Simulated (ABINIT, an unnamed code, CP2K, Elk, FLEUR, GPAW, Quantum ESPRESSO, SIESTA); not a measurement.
Code comparison for K2S (Fm-3m, 3 atoms in the cell)

Self-consistent single point, at a second geometry (lattice scaled by 0.98). First geometry:

```
K2S
1.0
    0.00000     3.73649     3.73649
    3.73649     0.00000     3.73649
    3.73649     3.73649     0.00000
K S
2 1
Cartesian
  1.86825   1.86825   1.86825
  5.60474   5.60474   5.60474
  0.00000   0.00000   0.00000
```

Shared settings, as the unnamed code writes them: kpoints.mp_grid.grid = 6 6 6; scf.occupations.method = fermi_dirac; scf.occupations.width = 0.05 eV. Potentials and cutoffs stand in the table.

| code | model | ΔF from the first geometry (meV/atom) | pressure (GPa) | gap on the mesh (eV) | cutoff |
|---|---|---|---|---|---|
| Quantum ESPRESSO | PBE, GBRV 1.5 ultrasoft (PBE) pseudopotentials | 6.6 | 0.35 | 2.464 | 40 Ry |
| GPAW | PBE, GPAW PAW datasets PBE (gpaw-data 1.0.1) | 6.5 | 1.14 | 2.468 | 600 eV |
| SIESTA | GGA PBE, numerical atomic orbitals TZP, PseudoDojo PBE standard norm-conserving potentials (rewritten from UPF to PSML) | 6.0 | 1.24 | 2.205 | grid 400 Ry |
| FLEUR | PBE, all-electron FLAPW (FLEUR), scalar-relativistic valence | 7.5 | – | 2.487 | Kmax 3.8 1/bohr |
| Elk | PBE, all-electron FP-LAPW, Elk's shipped species files, APW+lo basis with extra local orbitals | 7.5 | – | 2.472 | rgkmax 8 |
| ABINIT | PBE, PAW (JTH v2.0 PBE PAW) | 7.5 | 1.23 | 2.464 | 21 Ha |
| CP2K | PBE, GPW, DZVP-MOLOPT-SR-GTH basis, GTH-PBE potentials (GTH_POTENTIALS) | 7.5 | 1.26 | 2.559 | grid 500 Ry |
| unnamed code | PBE, default PAW files | 6.6 | 1.17 | 2.466 | 420 eV |

For Quantum ESPRESSO (by 0.8 GPa) the energy change implies a higher mean pressure, against the two pressures, than for the other programs: a sign of finite-basis (Pulay) stress.

A dash marks a value that a program does not give, or that is left out as unsure.

Gaps are read on the mesh.

The spread over the programs that give each value: ΔF from the first geometry within 1.5 meV/atom; pressure within 0.91 GPa; gap on the mesh within 0.354 eV.

SIESTA and CP2K use small atom-centred bases, whose incompleteness enters pressures, forces and empty levels differently from a plane-wave cutoff. FLEUR and Elk treat all electrons, but the usual bases taken here (sphere radii, linearisation, local orbitals, empty states) were not tested for convergence, so the values are no reference for the others. The unnamed code's pressure is given at a fixed set of plane waves, as the other plane-wave codes print theirs. In the gap, SIESTA (by 0.261) lies more than 0.12 eV from the median of the plane-wave programs.

The starting cell has typed, rounded lattice constants, without a prior relaxation at this level. Its lattice was rescaled by a random factor within 2.5 % of one. For this run, on top of that: lattice scaled by 0.98.

Keys are those of the unnamed code.
